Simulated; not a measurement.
The parent structure is FeCo (space group Cmmm, No. 65; a = 2.7816 Å, b = 3.9784 Å, c = 3.9431 Å; ferromagnetic; a cell from a computed database, its experimental status unchecked; relaxed with 0.1 eV smearing). Axes: x, y, z lie along a, b, c of the conventional cell.

Level of theory: PBEsol, without spin-orbit coupling.

Base values:

| Quantity | Value |
|---|---|
| Shortest interatomic distance | 2.413 Å |
| Magnetic state | ferromagnetic |
| Largest site moment | 2.53 μB |

The change: the cell is stretched by 0.87 % along z with no lateral relaxation, atoms relaxed at fixed cell.

### Question
Estimate the effect on the shortest interatomic distance.

### Answer
The shortest interatomic distance grows by 0.014 Å (2.413 Å → 2.427 Å).

### Question
Predict the new magnetic state.

### Answer
The magnetic state stays ferromagnetic.

### Question
How does this affect the stress?

### Answer
The stress (xx, yy, zz, yz, xz, xy; compression positive) is (-1.6, -0.8, -3.3, 0.0, 0.0, 0.0) GPa.

### Question
Predict the new energy relative to the base.

### Answer
The energy rises by 1.0 meV/atom.

### Question
What happens to the largest site moment?

### Answer
The largest site moment is nearly the same (2.53 μB against 2.54 μB).

The magnetic state is the one reached from the starting moments; the real material's order can differ, and small cells can't hold many antiferromagnetic ones. The cells carry an imposed strain or load. Whether these cells are dynamically stable was not tested.
